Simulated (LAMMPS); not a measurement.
Symmetric tilt boundaries about [11-2] in Ni (fcc) at 0 K, each the lowest of many starting structures.

All values are model results, not measurements: classical force field (static), pair style eam/alloy, file NiAlH_jea.eam.alloy (LAMMPS).

```csv
rotation (°),energy,Σ,excess volume,plane
63,1.16 J/m²,11,0.41 Å,(714)
102,0.904 J/m²,5,0.35 Å,(5-12)
136,0.794 J/m²,7,0.17 Å,(4-21)
```
